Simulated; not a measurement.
Subject: the formation energy of the neutral B_P in BP (zinc blende, F-43m). Reaction: B (R-3m) + 32 BP (zinc blende) → cell A + P (black phosphorus).

Cell A: a supercell of 64 sites of BP (zinc blende, F-43m) with B on a P site (4 B at 1.81 Å); spin state with PBE: run without spin, k-point mesh 3×3×3.
```
CELL_PARAMETERS angstrom
      9.01439     0.00000     0.00000
      0.00000     9.01439     0.00000
      0.00000     0.00000     9.01439
ATOMIC_POSITIONS crystal
  B  0.00023 0.99977 0.99977
  B  0.00023 0.25023 0.25023
  B  0.25041 0.99909 0.25091
  B  0.25041 0.25091 0.99909
  P  0.12542 0.12460 0.37542
  P  0.12542 0.37542 0.12460
  P  0.37500 0.12500 0.12500
  P  0.37543 0.37822 0.37822
  B  0.00091 0.99909 0.50041
  B  0.00091 0.25091 0.74959
  B  0.25024 0.99924 0.74976
  B  0.25024 0.25076 0.50024
  P  0.12542 0.12540 0.87458
  P  0.12822 0.37822 0.62543
  P  0.37500 0.12500 0.62500
  P  0.37457 0.37822 0.87178
  B  0.00091 0.50041 0.99909
  B  0.00091 0.74959 0.25091
  B  0.25024 0.50024 0.25076
  B  0.25024 0.74976 0.99924
  P  0.12822 0.62543 0.37822
  P  0.12542 0.87458 0.12540
  P  0.37500 0.62500 0.12500
  P  0.37457 0.87178 0.37822
  B  0.00076 0.50024 0.50024
  B  0.00076 0.74976 0.74976
  B  0.25886 0.50886 0.74114
  B  0.25886 0.74114 0.50886
  P  0.12822 0.62457 0.87178
  P  0.12822 0.87178 0.62457
  B  0.37500 0.62500 0.62500
  P  0.37543 0.87178 0.87178
  B  0.49959 0.99909 0.99909
  B  0.49959 0.25091 0.25091
  B  0.74977 0.99977 0.25023
  B  0.74977 0.25023 0.99977
  P  0.62458 0.12540 0.37542
  P  0.62458 0.37542 0.12540
  P  0.87500 0.12500 0.12500
  P  0.87460 0.37542 0.37542
  B  0.49976 0.99924 0.50024
  B  0.49976 0.25076 0.74976
  B  0.74909 0.99909 0.74959
  B  0.74909 0.25091 0.50041
  P  0.62458 0.12460 0.87458
  P  0.62178 0.37822 0.62457
  P  0.87500 0.12500 0.62500
  P  0.87540 0.37542 0.87458
  B  0.49976 0.50024 0.99924
  B  0.49976 0.74976 0.25076
  B  0.74909 0.50041 0.25091
  B  0.74909 0.74959 0.99909
  P  0.62178 0.62457 0.37822
  P  0.62458 0.87458 0.12460
  P  0.87500 0.62500 0.12500
  P  0.87540 0.87458 0.37542
  B  0.49114 0.50886 0.50886
  B  0.49114 0.74114 0.74114
  B  0.74924 0.50024 0.74976
  B  0.74924 0.74976 0.50024
  P  0.62178 0.62543 0.87178
  P  0.62178 0.87178 0.62543
  P  0.87500 0.62500 0.62500
  P  0.87460 0.87458 0.87458
```

Reference: P (black phosphorus, Cmce), 4 atoms in the cell, k-point mesh 10×8×10 on the run's own vectors. Conventional cell: a = 3.3232 Å, b = 10.1915 Å, c = 4.1583 Å, α = β = γ = 90.00°.

Reference: B (R-3m), 12 atoms in the cell, k-point mesh 8×8×8 on the run's own vectors. Conventional cell: a = b = 4.8607 Å, c = 12.4614 Å, α = β = 90.00°, γ = 120.00°.

Reference: BP (zinc blende, F-43m), 64 atoms in the cell, the relaxed perfect crystal repeated, atoms not moved again, k-point mesh 3×3×3 on the run's own vectors.

Plane-wave PAW calculations with the program, its PAW set soft_1, cutoff 500 eV. The structures are at rest with PBE+D3(BJ), within the held lattices; other levels are single points on them. Neutral cells; Fermi-Dirac smearing of at most 0.05 eV in the solids, energies taken to zero width. The lattices are those relaxed with PBE+D3(BJ), so at other levels the solids can be strained, which adds to the spread. Larger cells are relaxed from a start prepared with the learned potential CHGNet, on a coarser mesh till forces fall under 0.03 eV/Å, which some starts already meet. A dispersion term (D3(BJ), or D4 for r2SCAN) was computed beside these levels and is taken off wherever the name lacks it. Space groups of crystals are read within 0.01 Å. Nuclei at rest; no vibrational terms. The structures are the rest points that the relaxations reached, not proven lowest. No correction for cell size. Mesh and cell size may move defect energies by 0.1 eV or more. The value holds for the reservoirs listed; other chemical potentials shift it. Cell A has symmetry P-43m within 0.02 Å and got no random move, so less symmetric positions, which may lie lower, weren't tried.

Question: Estimate the value that r2SCAN returns for this input.

Answer: 3.49 eV, for B (R-3m) + 32 BP (zinc blende) → cell A + P (black phosphorus).

Question: What do the other levels give, and how wide is the spread?

Answer: 
```
Method     value (eV)  less r2SCAN
---------  ----------  -----------
r2SCAN+D4        3.60         0.11
```

The levels shown span 0.11 eV, from r2SCAN (3.49) to r2SCAN+D4 (3.60).
